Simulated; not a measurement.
**Thickness series in hypothetical P6_3/mmc GeS2**

Start from GeS$_{2}$ in the 2H-MoS2 type structure (space group P6_3/mmc, No. 194; a hypothetical phase, not in the database extracts checked; layered, stacked along the Cartesian z axis).

GeS₂ is taken in the hexagonal space group P6₃/mmc (No. 194), Pearson symbol hP6. Conventional cell: a = 3.382 Å, b = 3.382 Å, c = 10.390 Å, α = 90.00°, β = 90.00°, γ = 120.00°. Ge on 2c is surrounded by 6 S at 2.478 Å (trigonal prismatic). S on 4f is surrounded by 3 Ge at 2.478 Å (trigonal pyramidal). (Neighbours: up to the widest gap in distance over summed covalent radii, below 1.35, at either atom.)

Free-standing slabs (3 atom(s) a layer) normal to the stacking axis with 15 Å of vacuum; in-plane cell relaxed.

Calculations: PBEsol-D3(BJ) (PAW; 420 eV plane waves; no spin-orbit coupling).

Notes on the quantities. layer's space group: with vacuum; excess energy per area of both faces: slab less bulk energy over the cell's area: twice a surface energy; uncertain by up to 0.1 J/m².

```json
[
 {"change": "1 layer", "layer's space group": "P-6m2 (No. 187)", "thickness between the outermost nuclei": "3.05 Å", "excess energy per area of both faces": "0.92 J/m²"},
 {"change": "2 layers", "layer's space group": "P-3m1 (No. 164)", "thickness between the outermost nuclei": "8.03 Å", "excess energy per area of both faces": "0.7 J/m²"},
 {"change": "3 layers", "layer's space group": "P-6m2 (No. 187)", "thickness between the outermost nuclei": "13.25 Å", "excess energy per area of both faces": "0.8 J/m²"}
]
```

Slab and bulk use different k-meshes, which limits the precision of the excess energy. Whether these cells are dynamically stable was not tested. All final runs are without spin polarisation.
